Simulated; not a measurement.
Take ZnSe in the zinc blende structure (space group F-43m, No. 216; a = 5.7330 Å) as the base. Axes: x, y, z lie along the cube axes.

Level of theory: PBE (PAW, spin-orbit coupling left out).

One thing is altered: uniaxial strain ε_zz = −1.50 %, all other strain components held at zero; the atoms relax in the strained cell.

Problem. Predict the stress tensor and what it implies for the stiffness.

Solution. Stress of the strained cell less that of the base (GPa, compression positive):
```
   0.71    0.00    0.00
   0.00    0.71    0.00
   0.00    0.00    1.22
```

Then −Δσ_ii/ε with ε = -0.0150 gives secant stiffness values (nonlinear terms included at this strain): C33 ≈ 81 GPa, C13 ≈ 48 GPa and C23 ≈ 48 GPa.

Stability against distortions was not tested.
